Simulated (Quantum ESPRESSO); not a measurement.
**Several settings converged on a (110) slab of Ge (cut from a parent of space group no. 74; 4 atoms in the cell)**

```xyz
4
Lattice="3.9338 0.0000 0.0000 -6.8074 2.6866 0.0000 0.0000 0.0000 19.4788" Properties=species:S:1:pos:R:3 pbc="T T T"
Ge     0.3557     0.0585     7.0000
Ge     2.3495     0.4264     8.8263
Ge    -3.2528     1.4826    10.6526
Ge    -1.2590     1.8505    12.4788
```

Base method: PBE, PSlibrary PAW (PBE) pseudopotentials (plane waves; Quantum ESPRESSO).

Base settings: ecutwfc = 30 Ry; ecutrho = 180 Ry; occupations = smearing; smearing = fermi-dirac; degauss = 0.0073499 Ry; potentials = {Ge: Ge.pbe-n-kjpaw_psl.1.0.0.UPF}; K_POINTS = automatic 10 6 1 0 0 0; conv_thr = 1e-10 Ry; mixing_beta = 0.4.

The count of work is k-points × plane waves × bands × iterations; it is no time. Core times come from one kind of shared machine, to one figure; runs under 30 s give none.

**The vacuum**

The mesh stays at the base's, so the ladder's end is converged at best in this setting alone.

Only quantities that move along the ladder and can be compared are tabulated.

| vacuum between outermost atoms (Å) | free energy less the last step's (meV/atom) | largest difference of a force vector from the last step's (eV/Å) | count of work / last | core time / last (rough) |
|---|---|---|---|---|
| 3.0 | -32.92 | 0.350 | 0.19 | – |
| 4.0 | -20.26 | 0.129 | 0.23 | – |
| 5.0 | -12.10 | 0.044 | 0.25 | – |
| 7.0 | -2.38 | 0.006 | 0.33 | 0.4 |
| 14.0 | 0.00 | 0.000 | 0.51 | 0.6 |
| 30.0 | 0.00 | 0.000 | 1.0 | 1 |

Smallest vacuum between outermost atoms (Å) that holds the forces within 0.01 eV/Å of the last step, with all finer ones: 7.0, at 0.33 of the last step's count of work and about 0.4 of the last step's time; the step before is off by 0.044 eV/Å.

Smallest vacuum between outermost atoms (Å) that holds the free energy within 0.5 meV/atom of the last step, with all finer ones: 14.0; the step before is off by 2.4 meV/atom.

**The k-point mesh**

Only quantities that move along the ladder and can be compared are tabulated.

| K_POINTS | free energy less the last step's (meV/atom) | largest difference of a force vector from the last step's (eV/Å) | count of work / last |
|---|---|---|---|
| automatic 4 2 1 0 0 0 | -518.48 | 0.561 | 0.012 |
| automatic 6 3 1 0 0 0 | 118.33 | 0.824 | 0.019 |
| automatic 7 4 1 0 0 0 | 58.22 | 0.309 | 0.029 |
| automatic 10 6 1 0 0 0 | -25.95 | 0.101 | 0.066 |
| automatic 42 23 1 0 0 0 | 0.00 | 0.000 | 1.0 |

Coarsest K_POINTS that holds the forces within 0.02 eV/Å: not settled: the last two steps still differ by 0.10 eV/Å, over half the tolerance, so the ladder does not show it.

Coarsest K_POINTS that holds the free energy within 5 meV/atom: not settled: the last two steps still differ by 26 meV/atom, over half the tolerance, so the ladder does not show it.

**The plane-wave cutoff**

Moved along: ecutrho.

The mesh stays at the base's, so the ladder's end is converged at best in this setting alone.

Only quantities that move along the ladder and can be compared are tabulated.

```tsv
ecutwfc	free energy less the last step's (meV/atom)	largest difference of a force vector from the last step's (eV/Å)	count of work / last	core time / last (rough)
15 Ry	31.13	0.039	0.13	–
18 Ry	21.83	0.027	0.17	–
21 Ry	13.61	0.015	0.21	0.1
30 Ry	1.93	0.001	0.36	0.3
36 Ry	1.18	0.001	0.50	0.3
60 Ry	0.00	0.000	1.0	1
```

Coarsest ecutwfc that holds the forces within 0.01 eV/Å of the last step, with all finer ones: 30 Ry, at 0.36 of the last step's count of work and about 0.3 of the last step's time; the step before is off by 0.015 eV/Å.

Coarsest ecutwfc that holds the free energy within 5 meV/atom of the last step, with all finer ones: 30 Ry, at 0.36 of the last step's count of work and about 0.3 of the last step's time; the step before is off by 14 meV/atom.

On the base run: the starting cell comes from a database of computed structures (which also holds hypothetical and non-ambient phases and stackings), without a prior relaxation at this level. The slab is cut from that crystal, and its faces are unrelaxed. Its lattice was rescaled by up to half a per cent. Spin polarisation is off, though cut faces can carry moments; the slab shows no gap. Without a gap this mesh is coarse (it stands for a supercell whose shortest in-plane vector is 16 Å).

Left out of this page: 1 run of the series outside the window shown, repeating another row's setting, or not comparable.
